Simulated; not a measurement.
CuI, alloy series

The reference is CuI in the zinc blende structure (space group F-43m, No. 216; a = 6.0209 Å).

The other end (x = 1) is CuCl in the zinc blende structure (space group F-43m, No. 216): 19.22 Å³/atom, gap 0.96 eV.

Cl replaces a fraction x of I; each row is one arrangement (x, atoms in the cell, starting space group or random), fully relaxed.

Level of theory: r2SCAN/PAW, no spin-orbit coupling, earlier PAW set.

```csv
Cl fraction x,volume per atom (Å³/atom)
0,27.283
"0.25 (P-43m, 8 atoms)",?
"0.5 (R3m, 4 atoms)",23.325
"0.75 (Amm2, 8 atoms)",21.189
"0.75 (Pmm2, 8 atoms)",21.074
1,19.216
```

Question: Fit V(x) = (1 − x) V(0) + x V(1) − b x(1 − x) with the ends held (b = 0 is Vegard's rule) to the rows shown and predict the withheld row.

Answer: Least squares on the printed values gives b = 0.14 Å³/atom, against 25.266 Å³/atom from the straight line alone (largest residual 0.132 Å³/atom); this predicts 25.239 Å³/atom, and the run gives 25.232 Å³/atom, 0.007 lower.

These are small ordered cells, not random alloys; other orderings at the same x differ. Spin-orbit coupling, missing from the scalar runs, can matter with I. Whether these cells are dynamically stable was not tested. No Hubbard U is applied. The final runs are not spin-polarised.
